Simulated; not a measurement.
Consider the energy change from cell B to cell A (net 1 Al taken out and 1 Ni added, other atoms rearranged, in a slab cell of 41 atoms). Reaction: cell B + Ni (fcc) → cell A + Al (fcc). The sign is products less reactants.

Cell A: a sheet of composition Al16NiO24 laid out as a (0001) plane of Al2O3 (corundum, R-3c), 41 atoms, hexagonal cell of 9.62 Å (80.1 Å²), symmetry P1 within 0.02 Å, 4.0 Å thick under 16 Å of vacuum, in-plane vectors held at the crystal's; planes from bottom to top: Al4O12 | Al8 | Al4O12 | Ni, its two faces unlike (dipole correction applied); added, foreign or displaced atoms, above the top plane and within the planes: Al bound to 3 O at 1.72–1.73 Å; Al bound to 3 O at 1.71–1.72 Å; Al bound to 3 O at 1.71 Å; Al bound to 3 O at 1.71–1.75 Å; Al bound to 6 O at 1.84–2.04 Å; Ni bound to 2 O at 2.02 Å; a model cell; spin state with PBE: net moment 2.0 μB a cell, k-point mesh 3×3×1.
```
CELL_PARAMETERS angstrom
      9.61749     0.00000     0.00000
     -4.80874     8.32899     0.00000
      0.00000     0.00000    20.34442
ATOMIC_POSITIONS crystal
  Al 0.33622 0.16677 0.43303
  Al 0.16510 0.33574 0.48678
  Al 0.33675 0.16702 0.57336
  Al 0.00414 0.00577 0.48988
  O  0.33229 0.98623 0.43294
  O  0.00663 0.34521 0.43557
  O  0.15907 0.17080 0.43600
  O  0.33868 0.34249 0.53593
  O  0.15963 0.49291 0.54158
  O  0.00947 0.17123 0.54260
  Al 0.33040 0.67197 0.41873
  Al 0.16908 0.83753 0.48955
  Al 0.33429 0.66831 0.55712
  Al 0.99952 0.50262 0.49041
  O  0.33131 0.49650 0.43208
  O  0.01099 0.84663 0.43676
  O  0.15455 0.66765 0.43628
  O  0.33516 0.84333 0.54200
  O  0.16612 0.00048 0.54074
  O  0.01011 0.66989 0.54394
  Al 0.83486 0.16817 0.41912
  Al 0.66452 0.33223 0.48652
  Al 0.83293 0.16916 0.55704
  Al 0.49924 0.00050 0.48622
  O  0.83546 0.99425 0.43601
  O  0.51397 0.34895 0.43198
  O  0.66003 0.16867 0.43302
  O  0.82967 0.34308 0.54211
  O  0.65257 0.49327 0.54665
  O  0.49943 0.16694 0.53366
  Al 0.83841 0.67377 0.41927
  Al 0.66918 0.83737 0.48890
  Al 0.83527 0.67036 0.55786
  Al 0.49880 0.50369 0.48005
  O  0.83236 0.49814 0.43906
  O  0.50952 0.84168 0.43524
  O  0.66263 0.67192 0.43470
  O  0.83449 0.84470 0.54241
  O  0.65768 0.99417 0.54118
  O  0.50821 0.66467 0.54084
  Ni 0.47993 0.42812 0.61618
```

Cell B: a sheet of composition Al17O24 built on Al2O3 (corundum, R-3c) (0001), with 28 atoms on that crystal's sites, 41 atoms, hexagonal cell of 9.62 Å (80.1 Å²), symmetry P1 within 0.02 Å, 4.4 Å thick under 16 Å of vacuum, in-plane vectors held at the crystal's; planes from bottom to top: Al14O23 | Al3O; spin state with PBE: net moment 1.0 μB a cell, k-point mesh 3×3×1.
```yaml
crystal:
  lattice:
    - [9.61749, 0.00000, 0.00000]
    - [-4.80874, 8.32899, 0.00000]
    - [0.00000, 0.00000, 20.31801]
  atoms:
    - { symbol: Al, position: [0.32622, 0.14393, 0.44497] }
    - { symbol: Al, position: [0.16835, 0.33873, 0.47288] }
    - { symbol: Al, position: [0.33984, 0.14909, 0.58959] }
    - { symbol: Al, position: [0.01067, 0.01430, 0.48040] }
    - { symbol: O, position: [0.35160, 0.97686, 0.43952] }
    - { symbol: O, position: [0.00420, 0.34774, 0.42629] }
    - { symbol: O, position: [0.16500, 0.17548, 0.42626] }
    - { symbol: O, position: [0.36802, 0.39895, 0.50998] }
    - { symbol: O, position: [0.19039, 0.52563, 0.51463] }
    - { symbol: O, position: [0.01802, 0.18097, 0.53283] }
    - { symbol: Al, position: [0.29868, 0.64608, 0.42866] }
    - { symbol: Al, position: [0.16929, 0.83789, 0.48649] }
    - { symbol: Al, position: [0.34891, 0.68538, 0.56139] }
    - { symbol: Al, position: [0.99312, 0.50440, 0.48235] }
    - { symbol: O, position: [0.32848, 0.49924, 0.39598] }
    - { symbol: O, position: [0.02093, 0.86032, 0.43253] }
    - { symbol: O, position: [0.13868, 0.67473, 0.42751] }
    - { symbol: O, position: [0.31917, 0.85010, 0.55679] }
    - { symbol: O, position: [0.19231, 0.03316, 0.52796] }
    - { symbol: O, position: [0.99319, 0.67556, 0.53275] }
    - { symbol: Al, position: [0.83184, 0.16945, 0.41463] }
    - { symbol: Al, position: [0.66600, 0.33406, 0.49364] }
    - { symbol: Al, position: [0.83940, 0.17170, 0.55378] }
    - { symbol: Al, position: [0.49814, 0.99557, 0.50328] }
    - { symbol: O, position: [0.82672, 0.99200, 0.43133] }
    - { symbol: O, position: [0.51079, 0.31645, 0.42593] }
    - { symbol: O, position: [0.66328, 0.15428, 0.44796] }
    - { symbol: O, position: [0.84731, 0.35241, 0.54441] }
    - { symbol: O, position: [0.66450, 0.50297, 0.56022] }
    - { symbol: O, position: [0.50934, 0.17250, 0.54423] }
    - { symbol: Al, position: [0.84934, 0.68365, 0.45491] }
    - { symbol: Al, position: [0.68196, 0.84099, 0.48766] }
    - { symbol: Al, position: [0.84748, 0.68037, 0.58763] }
    - { symbol: Al, position: [0.48350, 0.48187, 0.43333] }
    - { symbol: O, position: [0.81652, 0.48988, 0.44102] }
    - { symbol: O, position: [0.47196, 0.78034, 0.47546] }
    - { symbol: O, position: [0.65986, 0.66795, 0.43687] }
    - { symbol: O, position: [0.83969, 0.83031, 0.53253] }
    - { symbol: O, position: [0.66698, 0.98473, 0.55003] }
    - { symbol: O, position: [0.45052, 0.62357, 0.61157] }
    - { symbol: Al, position: [0.46844, 0.45927, 0.58802] }
```

Reference: Al (fcc, Fm-3m), 1 atom in the cell, k-point mesh 26×26×26 on the run's own vectors. Conventional cell: a = 4.0416 Å, b = 4.0416 Å, c = 4.0416 Å, α = 90.00°, β = 90.00°, γ = 90.00°.

Reference: Ni (fcc, Fm-3m), 1 atom in the cell; spin state with PBE: net moment 0.6 μB a cell, k-point mesh 30×30×30 on the run's own vectors. Conventional cell: a = b = c = 3.5208 Å, α = β = γ = 90.00°.

Computed with an electronic-structure code (plane waves, PAW), the program's default PAW set, cutoff 420 eV, 500 eV for r2SCAN. The structures are at rest with PBE, within the held lattices; other levels are single points on them. Neutral cells; Fermi-Dirac smearing of at most 0.10 eV in the solids, energies taken to zero width. The lattices are those relaxed with PBE or held as stated, so at other levels the solids can be strained, which adds to the spread. Larger cells are relaxed from a start prepared with the learned potential CHGNet, on a coarser mesh till forces fall under 0.03 eV/Å, which some starts already meet. A dispersion term (D3(BJ), or D4 for r2SCAN) was computed beside these levels and is taken off wherever the name lacks it. Static lattices, no vibrational contributions. The structures are the rest points that the relaxations reached, not proven lowest. No Hubbard U is applied. No search over spin orders was made beyond those shown. No correction for cell size.

Question: Estimate the value that PBE returns for this input.

Answer: 3.33 eV, for cell B + Ni (fcc) → cell A + Al (fcc).

Question: How does the value move with the functional?

Answer: 
```tsv
Functional	value (eV)	less PBE
r2SCAN	2.93	-0.40
```

The levels shown span 0.40 eV, from r2SCAN (2.93) to PBE (3.33).

The program is a quantum-chemistry and plane-wave code.
